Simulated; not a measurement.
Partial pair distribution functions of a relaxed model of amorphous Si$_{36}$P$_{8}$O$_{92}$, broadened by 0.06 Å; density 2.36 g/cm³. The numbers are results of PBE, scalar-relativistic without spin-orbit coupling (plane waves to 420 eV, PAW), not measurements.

It comes from a melt-quench run on a machine-learned potential (CHGNet), relaxed afterwards by DFT. O atoms were pushed apart under 1.9 Å during the dynamics, to hinder bonds among them. The hot cell started wider than the set density and was brought back towards it in steps. It is the lowest in DFT energy of 4 quenches. It is a model cell: composition and starting density were chosen by hand, and all elements were melted together. No dispersion term was used. A short ab initio anneal came between quench and relaxation. Its density started from a set value of 2.36 and ended at 2.36 g/cm³. The simulated quench (nominally 150 K/ps over its main leg) is rapid and tends to freeze in more defects than a deposited or slowly cooled glass has. Values belong to this one cell and scatter from quench to quench. The volume was held where the preparation left it and the shape relaxed, at a PBE pressure of 1.7 GPa. Stress components on the final sampling reach 1.7 GPa.

| r (Å) | g Si-O | g P-O | g Si-Si | g P-P |
|---|---|---|---|---|
| 1.25 | 0.00 | 0.01 | 0.00 | 0.00 |
| 1.35 | 0.00 | 0.94 | 0.00 | 0.00 |
| 1.45 | 0.25 | 6.15 | 0.00 | 0.00 |
| 1.55 | 7.02 | 12.55 | 0.00 | 0.00 |
| 1.65 | 15.15 | 7.50 | 0.00 | 0.00 |
| 1.75 | 2.50 | 0.36 | 0.00 | 0.00 |
| 1.85 | 0.03 | 0.00 | 0.00 | 0.00 |
| 1.95 | 0.00 | 0.00 | 0.00 | 0.00 |
| 2.05 | 0.00 | 0.00 | 0.00 | 0.00 |
| 2.15 | 0.00 | 0.00 | 0.00 | 0.00 |
| 2.25 | 0.00 | 0.00 | 0.00 | 0.00 |
| 2.35 | 0.03 | 0.00 | 0.00 | 0.00 |
| 2.45 | 0.05 | 0.00 | 0.00 | 0.00 |
| 2.55 | 0.00 | 0.00 | 0.01 | 0.00 |
| 2.65 | 0.01 | 0.00 | 0.26 | 0.00 |
| 2.75 | 0.09 | 0.00 | 1.40 | 0.00 |
| 2.85 | 0.18 | 0.10 | 3.36 | 0.24 |
| 2.95 | 0.34 | 0.17 | 4.53 | 2.85 |
| 3.05 | 0.51 | 0.41 | 3.09 | 2.14 |
| 3.15 | 0.70 | 0.88 | 2.25 | 0.10 |
| 3.25 | 0.90 | 0.89 | 1.12 | 0.00 |
| 3.35 | 1.05 | 0.85 | 0.13 | 0.00 |
| 3.45 | 1.15 | 1.22 | 0.00 | 0.00 |
| 3.55 | 1.03 | 1.59 | 0.01 | 0.00 |
| 3.65 | 1.26 | 1.41 | 0.09 | 0.00 |
| 3.75 | 1.30 | 1.32 | 0.08 | 0.00 |
| 3.85 | 1.37 | 1.29 | 0.25 | 0.00 |
| 3.95 | 1.61 | 1.03 | 0.46 | 0.13 |
| 4.05 | 1.85 | 1.49 | 0.33 | 1.54 |
| 4.15 | 2.03 | 1.54 | 0.62 | 1.13 |
| 4.25 | 1.69 | 1.02 | 0.92 | 0.12 |
| 4.35 | 1.03 | 0.89 | 1.05 | 1.16 |
| 4.45 | 0.71 | 0.55 | 1.18 | 1.24 |
| 4.55 | 0.77 | 0.35 | 1.22 | 1.71 |
| 4.65 | 0.79 | 0.51 | 1.26 | 2.62 |
| 4.75 | 0.64 | 0.74 | 1.41 | 2.25 |
| 4.85 | 0.71 | 0.91 | 1.49 | 2.51 |
| 4.95 | 0.64 | 0.86 | 1.71 | 1.33 |
| 5.05 | 0.65 | 0.86 | 1.69 | 0.15 |
| 5.15 | 0.71 | 0.76 | 1.53 | 0.01 |
| 5.25 | 0.69 | 0.75 | 1.24 | 0.34 |
| 5.35 | 0.82 | 0.93 | 1.04 | 1.99 |
| 5.45 | 0.92 | 1.01 | 1.19 | 0.94 |
| 5.55 | 1.24 | 1.23 | 1.33 | 0.04 |
| 5.65 | 1.12 | 1.24 | 1.32 | 0.18 |
| 5.75 | 0.99 | 1.13 | 1.21 | 0.95 |
| 5.85 | 1.05 | 1.01 | 0.86 | 0.79 |
| 5.95 | 1.17 | 1.20 | 0.57 | 1.79 |

Within 1.90 Å each Si has 4.00 O neighbours on average.
